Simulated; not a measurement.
# CdTe under a change: x(Zn) = 0.333, 6 atoms, I-4m2

Consider CdTe in the zinc blende structure (space group F-43m, No. 216; a = 6.618 Å).

The other end (x = 1) is ZnTe in the zinc blende structure (space group F-43m, No. 216): 29.49 Å³/atom, gap 1.08 eV.

Modification: a fraction x = 0.333 of the Cd sites is given to Zn, ordered in a cell of 6 atoms (starting symmetry I-4m2) and fully relaxed.

All numbers come from PBE, PAW, 420 eV (scalar-relativistic without spin-orbit coupling). Γ-centred 10×10×10 mesh, Fermi–Dirac width 0.05 eV, for the changed cell.

```json
[
 {"quantity": "volume per atom", "base": "36.23 Å³", "changed": "33.89 Å³", "shift": "-2.34 Å³"},
 {"quantity": "density", "base": "5.50 g/cm³", "changed": "5.50 g/cm³", "shift": "0.00 g/cm³"},
 {"quantity": "shortest interatomic distance", "base": "2.866 Å", "changed": "2.709 Å", "shift": "-0.1564 Å"},
 {"quantity": "band gap", "base": "0.59 eV", "changed": "0.66 eV", "shift": "+0.076 eV"},
 {"quantity": "gap character (in this cell's own zone, which can be folded)", "base": "direct at Γ", "changed": "direct at Γ", "shift": "–"},
 {"quantity": "electron mass", "base": "0.053 mₑ (at Γ)", "changed": "0.064 mₑ along c, 0.057 mₑ across (at Γ)", "shift": "–"},
 {"quantity": "valence-band top at Γ (three highest levels, from the VBM)", "base": "0.00, 0.00, 0.00 eV", "changed": "0.00, 0.00, -0.09 eV", "shift": "–"},
 {"quantity": "mixing energy", "base": "–", "changed": "+10 meV/atom", "shift": "–"},
 {"quantity": "deviation of the volume from the linear (Vegard-type) interpolation", "base": "–", "changed": "-0.3 %", "shift": "–"},
 {"quantity": "bowing parameter b of this ordering, from Eg = [1−x] Eg[0] + x Eg[1] − b x [1−x]", "base": "–", "changed": "0.4 eV", "shift": "–"},
 {"quantity": "mean first-shell distances", "base": "–", "changed": "Cd–Te 2.852 Å (end compound 2.866 Å), Zn–Te 2.709 Å (end compound 2.676 Å)", "shift": "–"}
]
```

These are small ordered cells, not random alloys; other orderings at the same x differ. With Te present, leaving out spin-orbit coupling can change the band edges. Masses are band curvatures over ±0.01 Å⁻¹ around the edge. Whether these cells are dynamically stable was not tested. k-point labels follow each cell's own Brillouin zone.
